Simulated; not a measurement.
Starting structure for Sn on the 1x1 (110) surface of bcc V, one in a 2x2 cell, started at the site 'hollow V-V-V'.

```yaml
crystal:
  lattice:
    - [5.19126, 0.00000, 0.00000]
    - [-1.73042, 4.89437, 0.00000]
    - [0.00000, 0.00000, 25.50000]
  atoms:
    - { symbol: V, position: [0.25000, 0.25000, 0.38024] }
    - { symbol: V, position: [0.25000, 0.75000, 0.38024] }
    - { symbol: V, position: [0.75000, 0.25000, 0.38024] }
    - { symbol: V, position: [0.75000, 0.75000, 0.38024] }
    - { symbol: V, position: [0.00000, 0.00000, 0.45817] }
    - { symbol: V, position: [0.00000, 0.50000, 0.45817] }
    - { symbol: V, position: [0.50000, 0.00000, 0.45817] }
    - { symbol: V, position: [0.50000, 0.50000, 0.45817] }
    - { symbol: V, position: [0.25000, 0.25000, 0.54183] }
    - { symbol: V, position: [0.25000, 0.75000, 0.54183] }
    - { symbol: V, position: [0.75000, 0.25000, 0.54183] }
    - { symbol: V, position: [0.75000, 0.75000, 0.54183] }
    - { symbol: V, position: [0.00000, 0.00000, 0.61976] }
    - { symbol: V, position: [0.00000, 0.50000, 0.61976] }
    - { symbol: V, position: [0.50000, 0.00000, 0.61976] }
    - { symbol: V, position: [0.50000, 0.50000, 0.61976] }
    - { symbol: Sn, position: [0.18750, 0.31250, 0.71937] }
```

Level of theory: PBE (plane waves to 420 eV, PAW).

Slab: 17 atoms, 6.1 Å thick at the start under the adsorbate (thin: gaps and levels are the slab's own); k 6x6x1, smearing 0.1 eV, dipole-corrected; 8 atoms held, the rest relaxed; symmetry of the start imposed; no spin, no spin-orbit, no U, no dispersion correction. Held atoms (counted from 1): 1, 2, 3, 4, 5, 6, 7, 8.

### Question
Which atoms move most when this structure relaxes, how far, and what energy is gained?

### Answer
the energy falls by 0.20 eV. At the end it is bonded to 4 V. In PBE it is, or lies within 0.03 eV of, the lowest of the starts that converged. Moves over a fifth of the largest (Å, atoms counted from 1):

```
atom     Δx     Δy     Δz
----  -----  -----  -----
Sn17   0.42  -0.29  -0.23
V15   -0.06   0.04   0.10
V14    0.05  -0.04   0.10
```

Path of the relaxation:

| step | E − E_final (eV) | largest force component (eV/Å) |
|---|---|---|
| 1 | 0.199 | 1.001 |
| 2 | 0.061 | 0.289 |
| 3 | 0.040 | 0.244 |
| 4 | 0.014 | 0.085 |
| 5 | 0.003 | 0.059 |
| 6 | 0.000 | 0.008 |
